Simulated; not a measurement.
This concerns the surface energy of the Re(0001) slab, the mean of its two faces. Reaction: 12 Re (hcp) → cell A.

Cell A: a slab of Re (hcp, P6₃/mmc) cut along (0001), 12 atoms, hexagonal cell of 2.78 Å (6.7 Å²), symmetry P-3m1 within 0.02 Å, 24.5 Å thick under 16 Å of vacuum, in-plane vectors held at the crystal's; planes from bottom to top: Re × 12; all atoms within 0.5 Å of the crystal's sites, in a cell too small to show a reconstruction; spin state with PBE: run without spin, k-point mesh 19×19×1.
```
CELL_PARAMETERS angstrom
      2.77654     0.00000     0.00000
      1.38827     2.40455     0.00000
      0.00000     0.00000    40.58513
ATOMIC_POSITIONS crystal
  Re 0.66667 0.66667 0.19841
  Re 0.00000 0.00000 0.25035
  Re 0.66667 0.66667 0.30736
  Re 0.00000 0.00000 0.36129
  Re 0.66667 0.66667 0.41760
  Re 0.00000 0.00000 0.47198
  Re 0.66667 0.66667 0.52802
  Re 0.00000 0.00000 0.58240
  Re 0.66667 0.66667 0.63871
  Re 0.00000 0.00000 0.69264
  Re 0.66667 0.66667 0.74965
  Re 0.00000 0.00000 0.80159
```

Reference: Re (hcp, P6₃/mmc), 2 atoms in the cell, the relaxed perfect crystal repeated, atoms not moved again; spin state with PBE: run without spin, k-point mesh 19×19×10 on the run's own vectors.

All numbers come from an electronic-structure code, plane waves with PAW, its PAW set soft_1, cutoff 420 eV. The structures are at rest with PBE, within the held lattices. Neutral cells; Fermi-Dirac smearing of at most 0.10 eV in the solids, energies taken to zero width. A dispersion term (D3(BJ), or D4 for r2SCAN) was computed beside these levels and is taken off wherever the name lacks it. Space groups of crystals are read within 0.01 Å. No zero-point or thermal terms. The structures are the rest points that the relaxations reached, not proven lowest. The runs are scalar-relativistic, without spin-orbit coupling. No correction for cell size.

### Question
What value does PBE give?

### Answer
2.64 J/m², for 12 Re (hcp) → cell A.
